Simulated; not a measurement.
Worked example: self-consistent single point of Be2Ag (R3m, 6 atoms in the cell) in the unnamed code.

Level of theory: LDA (PW92), default PAW files made with PBE (plane waves; the unnamed code).

The change in words: lattice scaled by 0.98; basis.ecutwfc: 30.9 Ry → 10.7 Ry. Reference geometry:
```yaml
crystal:
  lattice:
    - [0.00000, 3.18048, 3.18048]
    - [3.18048, 0.00000, 3.18048]
    - [3.18048, 3.18048, 0.00000]
  atoms:
    - { symbol: Be, position: [0.62500, 0.62500, 0.12500] }
    - { symbol: Be, position: [0.62500, 0.12500, 0.62500] }
    - { symbol: Be, position: [0.62954, 0.62954, 0.62954] }
    - { symbol: Be, position: [0.12500, 0.62500, 0.62500] }
    - { symbol: Ag, position: [0.25000, 0.25000, 0.25000] }
    - { symbol: Ag, position: [0.00000, 0.00000, 0.00000] }
```

Reference input (self-consistent single point, DFT, LDA (PW92), plane waves, default PAW files made with PBE): basis.ecutwfc = 30.9 Ry; kpoints.mp_grid.grid = 9 9 9; hamiltonian.xc = lda; hamiltonian.pseudopotentials = {kind: paw} (the program's default PAW files); scf.occupations.method = fermi_dirac; scf.occupations.width = 0.0073 Ry. This run's input differs from it in these lines:

Unnamed-code input:
```diff
@@ -3,5 +3,5 @@
   lattice:
-    - [0.00000000, 3.18048300, 3.18048300]
-    - [3.18048300, 0.00000000, 3.18048300]
-    - [3.18048300, 3.18048300, 0.00000000]
+    - [0.00000000, 3.11687300, 3.11687300]
+    - [3.11687300, 0.00000000, 3.11687300]
+    - [3.11687300, 3.11687300, 0.00000000]
   atoms:
@@ -14,3 +14,3 @@
 basis:
-  ecutwfc: 30.9 Ry
+  ecutwfc: 10.7 Ry
 kpoints:
```

The program printed (abridged):

```
SCF iter   1: F=—  HF=-15167.505132 eV  |F-HF|=—  |Δ(HF+E_count)|=         —  Δρ=4.72e-1  dr2=1.01e2  ethr=1.77e-3  ⟨swp⟩=5.8  Hψ=10555  notcnv=0  defer=8
all-band conjugate gradients solve this SCF's bands
preconditioner: auto → Kerker (q_TF=auto, 2.606 Å⁻¹)
SCF iter   2: F=—  HF=-15138.774232 eV  |F-HF|=—  |Δ(HF+E_count)|=    2.87e1  Δρ=2.73e-1  dr2=3.48e1  ethr=1.77e-3  ⟨swp⟩=2.3  Hψ=5769  notcnv=0  defer=46
   [... lines left out ...]
SCF iter   5: F=—  HF=-15123.808146 eV  |F-HF|=—  |Δ(HF+E_count)|=   3.74e-2  Δρ=1.70e-3  dr2=5.07e-3  ethr=2.09e-4  ⟨swp⟩=2.0  Hψ=3625  notcnv=0  defer=75
SCF iter   6: F=—  HF=-15123.806160 eV  |F-HF|=—  |Δ(HF+E_count)|=   1.99e-3  Δρ=2.86e-4  dr2=7.88e-5  ethr=1.10e-5  ⟨swp⟩=2.0  Hψ=3451  notcnv=0  defer=75
SCF iter   7: F=—  HF=-15123.806138 eV  |F-HF|=—  |Δ(HF+E_count)|=   2.12e-5  Δρ=2.13e-5  dr2=2.32e-7  ethr=1.71e-7  ⟨swp⟩=2.0  Hψ=3380  notcnv=0  defer=75
SCF iter   8: F=-15123.806138 eV  HF=-15123.806138 eV  |F-HF|=1.44e-8  |Δ(HF+E_count)|=   2.45e-8  Δρ=4.40e-6  dr2=1.82e-8  ethr=2.17e-10  ⟨swp⟩=7.0  Hψ=8445  notcnv=0
SCF 1 converged in 8 iterations: F = -15123.806138 eV  dr2 = 1.82e-8
Free energy (F): -15123.806138 eV
Internal energy: -15123.778071 eV  (E = F + TS)
E sigma→0 (E₀):  -15123.792105 eV
Entropy (-TS):   -0.028067 eV (-4.678 meV/atom)
Fermi energy:    14.771607 eV
--- Forces (eV/Å), atoms counted from 1 ---
  atom   1  Be     0.14516913     0.14516913     0.05381538
  atom   2  Be     0.14516913     0.05381538     0.14516913
  atom   3  Be    -0.38817666    -0.38817666    -0.38817666
  atom   4  Be     0.05381538     0.14516913     0.14516913
  atom   5  Ag     0.02207960     0.02207960     0.02207960
  atom   6  Ag     0.02239223     0.02239223     0.02239223
--- Stress (GPa, compression-positive) ---
       -3.147198       0.060460       0.060460
        0.060460      -3.147198       0.060460
        0.060460       0.060460      -3.147198
  P = ⅓ Tr σ = -3.1472 GPa (-31.472 kbar)
  The stress holds the Pulay correction. Without it, at fixed plane waves, as pw.x and ABINIT print it: P = -1263.1911 GPa
```

The run converged in 8 iterations. Against the reference run the free energy rises by 24.3 eV/atom, the pressure goes from -5.75 to -3.15 GPa and the largest force goes from 0.456 to 0.672 eV/Å.

The starting cell comes from a database of computed structures (which also holds hypothetical and non-ambient phases and stackings), without a prior relaxation at this level. Its lattice was rescaled by up to half a per cent. One atom was moved a little off its site on purpose. For this run, on top of that: lattice scaled by 0.98. The unnamed code's pressure includes its estimate of the finite-basis (Pulay) stress. Without the estimate this run gives -1263.19 GPa. The cutoff of 10.7 Ry is far too low for these files: the rise in energy comes almost wholly from the poor basis, not from the compression. The printed pressure is what remains after a far larger correction, so neither it nor the change in forces shows what compression does to the crystal.
